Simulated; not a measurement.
Output of an unnamed-code run (abridged):

```
WARN dft: RAYON_NUM_THREADS=1 ignored (pool sized by the plan → 1); use --threads N
Pseudopotentials: kind: paw
Pseudopotential: Si, paw, valence charge 4
Pseudopotential: Ni, paw, valence charge 18
Crystal: 3 atoms, lattice volume = 39.230 Å³
Basis set: ecut = 420 eV, 749 PW (Γ), exchange–correlation on 54×54×54 points (8 copies of the dense FFT grid, shifted against one another)
Bands: 17, of which v1, the nominal top of the filled ones, is band 13 counted from 1 (12 counted from 0)
Symmetry: 8 space group operations
Space group: I4mm (ITA 107), of the structure as read, at distance tolerance 3.4e-5 Å
k-points: 126 of 1331 (time reversal used)
Initial density: superposition of atomic densities (neutral atoms: chi_scale 0, normalization atom), corrected by the library's trained network
Initial wavefunctions: pseudopotential atomic-orbital guess
Eigensolver: davidson
Functional: x = pbe(κ = 0.804, μ = 0.2195149727645171), c = pbe(β = 0.06672455060314922)
SCF iter   1: F=—  HF=-7112.380057 eV  |F-HF|=—  |Δ(HF+E_count)|=         —  Δρ=1.13e-2  dr2=3.56e-2  ethr=1.77e-3  ⟨swp⟩=5.0  Hψ=10918  notcnv=0
all-band conjugate gradients solve this SCF's bands
preconditioner: auto → Kerker (q_TF=auto, 2.548 Å⁻¹)
SCF iter   2: F=—  HF=-7112.377251 eV  |F-HF|=—  |Δ(HF+E_count)|=   2.81e-3  Δρ=3.44e-3  dr2=4.31e-3  ethr=1.37e-4  ⟨swp⟩=1.8  Hψ=3300  notcnv=0
SCF iter   3: F=—  HF=-7112.376826 eV  |F-HF|=—  |Δ(HF+E_count)|=   4.25e-4  Δρ=9.33e-4  dr2=4.11e-4  ethr=1.66e-5  ⟨swp⟩=1.0  Hψ=2135  notcnv=0
SCF iter   4: F=—  HF=-7112.376835 eV  |F-HF|=—  |Δ(HF+E_count)|=   8.99e-6  Δρ=2.93e-4  dr2=3.21e-5  ethr=1.58e-6  ⟨swp⟩=2.7  Hψ=3335  notcnv=0
SCF iter   5: F=—  HF=-7112.376848 eV  |F-HF|=—  |Δ(HF+E_count)|=   1.36e-5  Δρ=8.35e-5  dr2=4.44e-6  ethr=1.24e-7  ⟨swp⟩=2.1  Hψ=2607  notcnv=0
SCF iter   6: F=—  HF=-7112.376851 eV  |F-HF|=—  |Δ(HF+E_count)|=   2.69e-6  Δρ=2.13e-5  dr2=3.32e-7  ethr=1.71e-8  ⟨swp⟩=2.4  Hψ=3262  notcnv=0
SCF iter   7: F=-7112.376851 eV  HF=-7112.376851 eV  |F-HF|=5.25e-8  |Δ(HF+E_count)|=   8.49e-8  Δρ=1.37e-5  dr2=7.12e-8  ethr=3.85e-10  ⟨swp⟩=6.0  Hψ=10349  notcnv=0
SCF 1 converged in 7 iterations: F = -7112.376851 eV  dr2 = 7.12e-8
SCF converged after 7 iterations
Free energy (F): -7112.376851 eV
Harris-Foulkes:  -7112.376851 eV  (|F-HF|=5.25e-8)
Internal energy: -7112.371597 eV  (E = F + TS)
E sigma→0 (E₀):  -7112.374224 eV
Entropy (-TS):   -0.005254 eV (-1.751 meV/atom)
Fermi energy:    13.421248 eV
--- Per-component energies (eV) ---
  E_band       = -341.991205
  E_kinetic    = 371.188599
  E_local      = -4897.294981  (includes V_loc(G=0)·N_el)
  E_nonlocal   = 679.365805
  E_hartree    = 2118.487680
  E_xc         = -199.647259
  E_vxc        = -208.989267  (∫ρ·V_xc dr)
  E_paw        = -2651.167815  (= ΣΔE_a)
  E_vpaw       = -523.212950  (= ΣTr[D̂ρ^β])
  E_aug_tail   = 0.000475  (compensation charges beyond the density's cutoff)
  E_ewald      = -2533.304101
  E_smearing   = -0.005254  (= −TS)
  E_closure    = 0.000000  (closes the sum)
  Σ components = -7112.376851   (vs F -7112.376851, Δ=0.00e0)
--- Forces (eV/Å), atoms counted from 1 ---
  atom   1  Si     0.00000000    -0.00000000     0.26001584
  atom   2  Si    -0.00000000     0.00000000     0.26001584
  atom   3  Ni     0.00000000     0.00000000    -0.52005661
  max |Σ_I F_I| component: 2.49e-5 eV/Å
--- Stress (GPa, compression-positive) ---
        4.641961       0.000000       0.000000
        0.000000       4.641961       0.000000
        0.000000       0.000000       4.481971
  P = ⅓ Tr σ = 4.5886 GPa (45.886 kbar)
  The stress holds the Pulay correction. Without it, at fixed plane waves, as pw.x and ABINIT print it: P = 4.5409 GPa
--- Band table (eV; the first three rows and the last of 126) ---
  k-point 0: bands = ["-91.2565", "-51.6541", "-51.6541", "-51.6515", "-0.5356", "8.1394", "8.1455", "8.1455", "9.8526", "9.8553", "13.1448", "15.1005", "15.1005", "15.1393", "15.6519", "15.6734", "15.6734"]
  k-point 1: bands = ["-91.2565", "-51.6541", "-51.6541", "-51.6515", "-0.4123", "7.8936", "8.1818", "8.1849", "9.8292", "9.8320", "12.9212", "14.0736", "14.5313", "14.5622", "16.2382", "16.2395", "17.0240"]
  k-point 2: bands = ["-91.2565", "-51.6543", "-51.6541", "-51.6516", "-0.0451", "7.2003", "8.2876", "8.2904", "9.7831", "9.7863", "11.7590", "13.7836", "13.7992", "14.2130", "16.2633", "16.2635", "17.2969"]
  k-point 125: bands = ["-91.2565", "-51.6545", "-51.6544", "-51.6525", "3.5546", "5.3584", "5.8241", "8.5608", "8.8321", "9.7550", "9.7977", "10.1733", "10.3287", "13.1650", "15.0717", "20.0293", "21.4006"]
```

The structure:

```xyz
3
Lattice="0.0000 2.6969 2.6969 2.6969 0.0000 2.6969 2.6969 2.6969 0.0000" Properties=species:S:1:pos:R:3 pbc="T T T"
Si     1.3484     1.3484     1.3484
Si     4.0453     4.0453     4.0453
Ni     0.0000     0.0000     0.0500
```

Task: Reconstruct the input of this run.

Result: Other spellings and defaults could give the same log, and not every line can be read from it. The input that was run (DFT, PBE, plane waves, default PAW files):

Unnamed-code input:
```yaml
# NiSi2
crystal:
  lattice:
    - [0.000000, 2.696885, 2.696885]
    - [2.696885, 0.000000, 2.696885]
    - [2.696885, 2.696885, 0.000000]
  atoms:
    - { symbol: Si, position: [0.250000, 0.250000, 0.250000] }
    - { symbol: Si, position: [0.750000, 0.750000, 0.750000] }
    - { symbol: Ni, position: [0.009270, 0.009270, -0.009270] }
basis:
  ecutwfc: 420.0
kpoints:
  mp_grid: { grid: [11, 11, 11] }
hamiltonian:
  xc: pbe
  pseudopotentials: { kind: paw }
scf:
  occupations: { method: gaussian, width: 0.1 }
output:
  forces: true
  eigenvalues: true
  stress: true
```

The starting cell has typed, rounded lattice constants, without a prior relaxation at this level. Its lattice was rescaled by up to half a per cent. One atom was moved a little off its site on purpose. Spin polarisation is off. With a pressure of about 5 GPa the cell is away from its equilibrium volume at this level. The unnamed code's pressure includes its estimate of the finite-basis (Pulay) stress.

The unnamed code is an electronic-structure program.
